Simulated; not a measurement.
## (HgS)7/(HgSe)7 zinc blende (110) superlattice on GaSb (HgS held in this type, which need not be the stable form) (the substrate's cell is 0.3 % off cubic on its mesh, so the two in-plane strains differ)

A (110) superlattice of 7 layers of HgS and 7 of HgSe (both in the zinc blende type), in-plane lattice that of GaSb; the cell holds Hg14S7Se7 (HgS held in this type, which need not be the stable form); the substrate's cell, relaxed on its own mesh, departs from cubic by 0.3 %.

Method: PBE (plane waves to 420 eV, PAW). Scalar-relativistic, without spin–orbit coupling; with elements this heavy it can move edges by tenths of an eV. Its k-point mesh 7×5×1, Fermi–Dirac width 0.01 eV.

The period comes out as 29.96 Å and the in-plane lattice vector is 4.400 Å. The strain of bulk HgS held on this lattice, in plane and along the normal comes out as +3.84 and +3.49 %, then -3.20 %, the strain of bulk HgSe held on this lattice, in plane and along the normal is -0.61 and -0.95 %, then +0.80 % and the PBE gap of the superlattice over the mesh and listed points off it comes out as under 0.05 eV.

```
CELL_PARAMETERS angstrom
      4.39963     0.00000     0.00000
      0.00000     6.20110     0.00000
      0.00000     0.00000    29.96331
ATOMIC_POSITIONS crystal
  Hg 0.00000 0.01232 0.00151
  S  0.50000 0.24617 0.00097
  Hg 0.50000 0.51265 0.06908
  S  0.00000 0.74740 0.06950
  Hg 0.00000 0.01232 0.13794
  S  0.50000 0.24779 0.13758
  Hg 0.50000 0.51119 0.20621
  S  0.00000 0.74729 0.20621
  Hg 0.00000 0.01232 0.27449
  S  0.50000 0.24779 0.27485
  Hg 0.50000 0.51265 0.34334
  S  0.00000 0.74740 0.34293
  Hg 0.00000 0.01232 0.41092
  S  0.50000 0.24617 0.41146
  Hg 0.50000 0.49178 0.48184
  Se 0.00000 0.74707 0.48311
  Hg 0.00000 0.99350 0.55752
  Se 0.50000 0.24736 0.55709
  Hg 0.50000 0.49379 0.63148
  Se 0.00000 0.74714 0.63197
  Hg 0.00000 0.99488 0.70621
  Se 0.50000 0.24803 0.70621
  Hg 0.50000 0.49379 0.78094
  Se 0.00000 0.74714 0.78046
  Hg 0.00000 0.99350 0.85491
  Se 0.50000 0.24736 0.85533
  Hg 0.50000 0.49178 0.93059
  Se 0.00000 0.74707 0.92932
```
